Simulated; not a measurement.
The structure below was relaxed with Kohn–Sham DFT with the r2SCAN functional, run with PAW and 500 eV plane waves, without spin-orbit coupling.

Space group P4₂/mnm (No. 136); a = b = 4.1852 Å, c = 2.6688 Å, α = β = γ = 90.00°

```json
[
 {"atom": "Si", "site": "2a", "symmetry": "m.mm", "x": "0.0000", "y": "0.0000", "z": "0.0000"},
 {"atom": "O", "site": "4f", "symmetry": "m.2m", "x": "0.3061", "y": "0.3061", "z": "0.0000"}
]
```

Question: Write out a cell with all atoms.

Answer: 
```
SiO2
1.0
    4.18515     0.00000     0.00000
    0.00000     4.18515     0.00000
    0.00000     0.00000     2.66884
Si O
2 4
Direct
  0.00000   0.00000   0.00000
  0.50000   0.50000   0.50000
  0.30610   0.30610   0.00000
  0.80610   0.19390   0.50000
  0.19390   0.80610   0.50000
  0.69390   0.69390   0.00000
```
This is the conventional cell.

Stability against distortions was not tested. The cell was made from VO2 by this change: V → Si.
